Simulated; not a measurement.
## GaAs, alloy series

The parent structure is GaAs in the zinc blende structure (space group F-43m, No. 216; a = 5.659 Å).

The other end (x = 1) is InAs in the zinc blende structure (space group F-43m, No. 216): 28.20 Å³/atom, gap zero with PBEsol (no spin-orbit coupling), which is the functional's error: real InAs is a narrow-gap semiconductor.

In replaces a fraction x of Ga; each row is one arrangement (x, atoms in the cell, starting space group or random), fully relaxed.

Levels (PAW, earlier PAW set): PBEsol (420 eV, without spin-orbit coupling); HSE06 (420 eV, no spin-orbit coupling); PBEsol+SOC (420 eV, noncollinear with spin-orbit coupling).

Band gaps by level, all at the geometries relaxed with PBEsol:

```csv
case,PBEsol,HSE06,PBEsol+SOC
base,0.42 eV,1.40 eV,0.31 eV
"x(In) = 0.25, 8 atoms, P-4m2",0.08 eV,0.98 eV,zero
"x(In) = 0.333, 6 atoms, P3m1",zero,–,zero
"x(In) = 0.75, 8 atoms, Amm2",zero,0.39 eV,zero
```

Single points use the geometry relaxed with PBEsol. HSE06 gaps are upper bounds (no full band path). Differences between runs with and without spin-orbit coupling are approximate. Each cell is one ordered arrangement of few atoms, which overstates ordering effects compared with a random alloy. No phonon test of stability was made. The runs without spin-orbit coupling are not spin-polarised. Gaps under 0.05 eV, about the width of the smearing, are given as zero. A zero or small gap of InGa3As4, InAs, InGa2As3 and In3GaAs4 can be the functional's error rather than a property of the material.
